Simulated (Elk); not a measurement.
Band structure of SrMn2As2 (P-3m1, 5 atoms in the cell).

```
Sr(MnAs)2
1.0
    4.07631     0.00000     0.00000
   -2.03816     3.53019     0.00000
    0.00000     0.00000     7.35147
Sr Mn As
1 2 2
Cartesian
  0.00000   0.00000   0.00000
  2.03816   1.17673   2.85002
  0.00000   2.35346   4.50145
  2.03816   1.17673   5.27806
  0.00000   2.35346   2.07341
```
Moments meant for the start (each program seeds them in its own way; μB, in the order of the atoms Sr Mn Mn As As): 0.0 4.0 4.0 0.0 0.0.

Method of the run: PBEsol, all-electron FP-LAPW, Elk's shipped species files, LAPW+lo basis in Elk.

Settings: xctype = 22; spinpol = true; rgkmax = 7.5; stype = 3; swidth = 0.00367493 Ha; ngridk = 5 5 3; reducebf = 0.5; gmaxvr = 16 1/bohr; nxoapwlo = 1; nempty = 8 per atom; bfcmt = [[0.0, 0.0, 0.0], [0.0, 0.0, -2.0], [0.0, 0.0, -2.0], [0.0, 0.0, 0.0], [0.0, 0.0, 0.0]].

The starting cell comes from a database of computed structures (which also holds hypothetical and non-ambient phases and stackings), without a prior relaxation at this level. The magnetic order is the one reached from the typed start; others were not searched systematically. Values depend on the basis (sphere radii, cutoffs, local orbitals), which need not be converged.

Levels in eV from the Fermi level, bands 29 to 36 of the first spin channel:
| point | 29 | 30 | 31 | 32 | 33 | 34 | 35 | 36 |
|---|---|---|---|---|---|---|---|---|
| Γ | -2.30 | -2.30 | -0.15 | -0.15 | 0.95 | 1.15 | 1.15 | 1.60 |
| M | -2.40 | -2.03 | -0.67 | -0.29 | 0.06 | 0.65 | 0.68 | 1.00 |
| K | -2.39 | -2.39 | -0.68 | -0.12 | 0.28 | 0.28 | 0.95 | 1.03 |
| A | -2.12 | -2.12 | -0.01 | -0.01 | 0.99 | 0.99 | 1.03 | 1.17 |
| L | -2.27 | -2.17 | -0.35 | -0.29 | -0.09 | 0.33 | 0.93 | 1.05 |
| H | -2.44 | -2.44 | -0.58 | -0.09 | 0.07 | 0.07 | 0.85 | 1.21 |

Bands cross the Fermi level along this path, so the cell is metallic at this level.

The net moment of the cell came out as 5.64 μB.
